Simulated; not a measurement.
ZnCo2O4 (space group I-4, No. 82; ferrimagnetic)

Space group I-4 (No. 82); a = b = 4.5399 Å, c = 8.4545 Å, α = β = γ = 90.00°

| atom | site | symmetry | x | y | z |
|---|---|---|---|---|---|
| Co | 2b | -4.. | 0.0000 | 0.0000 | 0.5000 |
| Co | 2c | -4.. | 0.0000 | 0.5000 | 0.2500 |
| Zn | 2a | -4.. | 0.0000 | 0.0000 | 0.0000 |
| O | 8g | 1 | 0.2327 | 0.2915 | 0.1160 |
(The calculation used a cell of 7 atoms; values per cell refer to that cell.)

Method: PBEsol, PAW, cutoff 420 eV, spin-orbit coupling left out. Settings: 12×12×12 k-points, 0.05 eV Fermi–Dirac smearing.

| Item | Value |
|---|---|
| Volume per atom | 12.45 Å³ |
| Density | 4.71 g/cm³ |
| Band gap | zero |
| Magnetic state | ferrimagnetic |
| Total energy | -2243.800 eV/atom (σ→0; compares only within this code and set-up) |

This is a hypothetical structure with all metal atoms in tetrahedra of oxygen; real ZnCo2O4 is a spinel with octahedral low-spin Co, so the zero gap and the magnetism here don't describe it. Stability against distortions was not tested. The two Co atoms carry antiparallel moments of about 2.1 μB that nearly cancel; another magnetic solution may exist. No Hubbard U is applied and the magnetic state is the run's own (ZnCo2O4 ferrimagnetic); other magnetic orders were not compared and can change the gap.
